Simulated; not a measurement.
**LiCrO2 (space group R-3m, No. 166; ferromagnetic)**

```xyz
4
Lattice="1.4723 0.8501 4.7973 -1.4723 0.8501 4.7973 0.0000 -1.7001 4.7973" Properties=species:S:1:pos:R:3 pbc="T T T"
Li     0.0000     0.0000     0.0000
Cr     0.0000     0.0000     7.1960
O      0.0000     0.0000     3.4708
O      0.0000     0.0000    10.9212
```

All numbers come from PBE (plane waves to 420 eV, PAW, spin-orbit coupling left out). k-mesh 13×13×13 (Γ-centred); smearing 0.05 eV (Fermi–Dirac).

Volume per atom: 9.01 Å³
Density: 4.19 g/cm³
Band gap: 1.15 eV, indirect, k = (0.308, 0.308, -0.462) in the run's primitive reciprocal basis → F
Magnetic state: ferromagnetic
Total energy: -1180.137 eV/atom (σ→0; compares only within this code and set-up)

No phonon test of stability was made. No Hubbard U is applied and the magnetic state is the run's own (LiCrO2 ferromagnetic); small cells can't hold the antiferromagnetic order that many such compounds have, so gaps and moments can be off. A gap here joins edges of opposite spin (a spin-flip gap).

The program is a quantum-chemistry and plane-wave code.
